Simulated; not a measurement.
The parent structure is MgO in the rock salt structure (space group Fm-3m, No. 225; a = 4.214 Å).

Structures relaxed with PBEsol (plane waves to 420 eV, PAW, without spin-orbit coupling).

Base:

Simulated powder pattern, Cu Kα1, λ = 1.54056 Å (kinematic, ideal powder, no thermal factors, no anomalous dispersion; the 14 strongest lines at most, above 2 %, up to 2θ = 90°):

```
2θ (°)  I/Imax (%)    hkl
------  ----------  -----
36.91           10  (111)
42.88          100  (200)
62.26           56  (220)
74.63          6.9  (311)
78.57           17  (222)
```

Modification: the cell is scaled by 0.9864 in all directions, atoms relaxed at fixed cell.

Task: Predict the new powder pattern.

Result: 
Simulated powder pattern, Cu Kα1, λ = 1.54056 Å (kinematic, ideal powder, no thermal factors, no anomalous dispersion; the 14 strongest lines at most, above 2 %, up to 2θ = 90°):

| 2θ (°) | I/Imax (%) | hkl |
|---|---|---|
| 37.44 | 11 | (111) |
| 43.51 | 100 | (200) |
| 63.22 | 55 | (220) |
| 75.84 | 7.0 | (311) |
| 79.87 | 16 | (222) |

The indices refer to the base's conventional cell; one index is shown for lines that coincide.

The cells carry an imposed strain or load. No phonon test of stability was made.

The program is an electronic-structure code.
